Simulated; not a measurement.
**TiPd₃ (Pm-3m): resistivity and electron-phonon coupling**

Consider the following.

```xyz
4
Lattice="3.8667 0.0000 0.0000 0.0000 3.8667 0.0000 0.0000 0.0000 3.8667" Properties=species:S:1:pos:R:3 pbc="T T T"
Ti     0.0000     0.0000     0.0000
Pd     0.0000     1.9334     1.9334
Pd     1.9334     0.0000     1.9334
Pd     1.9334     1.9334     0.0000
```

Level of theory: PBEsol, DFPT electron-phonon coupling, linearised Boltzmann equation (plane waves, PAW, scalar-relativistic). How the cell was made: relaxed with this functional, without spin-orbit coupling.

```json
{
 "resistivity at 300 K": "11.8 μΩ·cm",
 "resistivity at 77 K": "1.40 μΩ·cm",
 "electron mean free path at 300 K (weighted by the current that each state carries)": "45 nm",
 "electron-phonon coupling λ": "0.068",
 "transport coupling λ_tr": "0.074",
 "logarithmic_mean_phonon_energy": "17.9 meV",
 "density of states at the Fermi level": "0.58 states/(eV·spin·cell)",
 "drude_plasma_energy": "2.6 eV",
 "Hall coefficient at 300 K": "155 ×10⁻¹¹ m³/C",
 "Tc for μ* = 0.10 (anisotropic Eliashberg)": "below 1 K",
 "Tc for μ* = 0.13 (anisotropic Eliashberg)": "below 1 K"
}
```

A metal at this level (no band gap). Only scattering by harmonic phonons is included (no impurities, grain boundaries, electron-electron scattering or thermal expansion). Spin-orbit coupling is left out. Halving the electron mesh (24x24x24) moves the resistivity by up to 5 % at 300 K, the mean free path by up to 6 %, the coupling by up to 2 %. Smearing 0.20 eV; phonons on a 4x4x4 q mesh, which this run doesn't test and which matters most at low temperature. Tc comes from the anisotropic Migdal-Eliashberg equations with μ*, a chosen number, referred to 21 meV.

TiPd3 (Pm-3m) is not the form stable at room temperature and pressure; it is a metastable, high-pressure, high- or low-temperature or hypothetical form.
